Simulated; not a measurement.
All values below come from PBE (plane waves to 420 eV, PAW).

Plane-averaged electrostatic potential energy along the normal, in eV from the Fermi level, for the (110) surface of NiAl in its 1x1 cell (cut with top plane Al + Ni, bottom plane Al + Ni), outermost plane spacing 2.05 Å in the ideal cut:

(z (Å), V (eV)): (3.70, 4.72); (3.99, 4.72); (4.27, 4.72); (4.56, 4.72); (4.84, 4.71); (5.13, 4.70); (5.41, 4.68); (5.69, 4.63); (5.98, 4.53); (6.26, 4.32); (6.55, 3.90); (6.83, 3.05); (7.12, 1.38); (7.40, -1.81); (7.69, -6.53); (7.97, -11.11); (8.26, -13.41); (8.54, -12.08); (8.83, -7.09); (9.11, -2.23); (9.40, -2.42); (9.68, -7.17); (9.97, -11.89); (10.25, -13.68); (10.53, -11.89); (10.82, -7.17); (11.10, -2.42); (11.39, -2.23); (11.67, -7.09); (11.96, -12.08); (12.24, -13.41); (12.53, -11.11); (12.81, -6.53); (13.10, -1.81); (13.38, 1.38); (13.67, 3.05); (13.95, 3.90); (14.24, 4.32); (14.52, 4.53); (14.81, 4.63); (15.09, 4.68); (15.38, 4.70); (15.66, 4.71); (15.94, 4.72); (16.23, 4.72); (16.51, 4.72); (16.80, 4.72)

Set-up: 6 atoms, Al3Ni3, 4.1 Å thick at the start (thin: gaps and levels are the slab's own); mesh 13x9x1; 0.1 eV smearing; dipole correction on; all atoms relaxed; start symmetry kept, larger cells not searched; no spin (magnetic order not tried), no spin-orbit, no U.

The vacuum level lies 4.72 eV above the Fermi level over the top face and 4.72 eV above it under the bottom face.
